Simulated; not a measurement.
Starting structure for the (100) surface of silicon, 1 pair of surface atoms bonded, C on one of 2 surface atoms, H on every dangling bond (bottom of the slab: built like the top, H on every dangling bond, free).

```yaml
crystal:
  lattice:
    - [7.73575, 0.00000, 0.00000]
    - [0.00000, 3.86787, 0.00000]
    - [0.00000, 0.00000, 31.50000]
  atoms:
    - { symbol: Si, position: [0.35077, 0.00000, 0.30464] }
    - { symbol: Si, position: [0.64923, 0.00000, 0.30464] }
    - { symbol: Si, position: [0.25000, 0.50000, 0.34806] }
    - { symbol: Si, position: [0.75000, 0.50000, 0.34806] }
    - { symbol: Si, position: [0.50000, 0.50000, 0.39147] }
    - { symbol: Si, position: [0.00000, 0.50000, 0.39147] }
    - { symbol: Si, position: [0.50000, 0.00000, 0.43488] }
    - { symbol: Si, position: [0.00000, 0.00000, 0.43488] }
    - { symbol: Si, position: [0.75000, 0.00000, 0.47829] }
    - { symbol: Si, position: [0.25000, 0.00000, 0.47829] }
    - { symbol: Si, position: [0.75000, 0.50000, 0.52171] }
    - { symbol: Si, position: [0.25000, 0.50000, 0.52171] }
    - { symbol: Si, position: [0.00000, 0.50000, 0.56512] }
    - { symbol: Si, position: [0.50000, 0.50000, 0.56512] }
    - { symbol: Si, position: [0.00000, 0.00000, 0.60853] }
    - { symbol: Si, position: [0.50000, 0.00000, 0.60853] }
    - { symbol: Si, position: [0.25000, 0.00000, 0.65194] }
    - { symbol: Si, position: [0.75000, 0.00000, 0.65194] }
    - { symbol: C, position: [0.35077, 0.50000, 0.69536] }
    - { symbol: Si, position: [0.64923, 0.50000, 0.69536] }
    - { symbol: H, position: [0.29793, 0.00000, 0.25949] }
    - { symbol: H, position: [0.70207, 0.00000, 0.25949] }
    - { symbol: H, position: [0.31043, 0.50000, 0.72983] }
    - { symbol: H, position: [0.70207, 0.50000, 0.74051] }
```

Computed with PBE (plane waves to 420 eV, PAW).

Model: 24-atom slab, 15.2 Å thick at the start with caps and adatoms, 4x7x1 mesh, Fermi-Dirac 0.025 eV, dipole correction, 4 atoms held, the rest relaxed; held to the start's symmetry, so lower structures may exist; no spin, no spin-orbit, no U. Held atoms (counted from 1): 9, 10, 11, 12.

Q: Which atoms move most when this structure relaxes, how far, and what energy is gained?

A: the energy falls by 2.57 eV. In PBE it is, or lies within 0.01 eV a 1x1 cell of, the lowest of the 2 structures of its composition computed so far; subsurface sites and larger cells were not tried. Moves over a fifth of the largest (Å, atoms counted from 1):

| atom | Δx | Δy | Δz |
|---|---|---|---|
| H23 | -0.11 | 0.00 | -0.59 |
| H24 | -0.50 | 0.00 | -0.25 |
| C19 | -0.02 | 0.00 | -0.53 |
| Si20 | -0.38 | 0.00 | -0.31 |
| Si17 | 0.24 | 0.00 | -0.02 |
| H21 | -0.18 | 0.00 | 0.16 |
| H22 | 0.17 | 0.00 | 0.16 |
| Si15 | 0.01 | 0.00 | 0.20 |
| Si16 | 0.03 | 0.00 | -0.20 |
| Si18 | -0.20 | 0.00 | 0.03 |
| Si1 | -0.05 | 0.00 | 0.15 |
| Si2 | 0.05 | 0.00 | 0.15 |
| Si13 | 0.00 | 0.00 | 0.12 |

Path of the relaxation:

```csv
step,E − E_final (eV),largest force component (eV/Å)
1,2.575,2.749
2,0.965,1.539
3,0.210,0.605
4,0.055,0.338
5,0.004,0.104
6,0.000,0.041
7,0.000,0.006
```
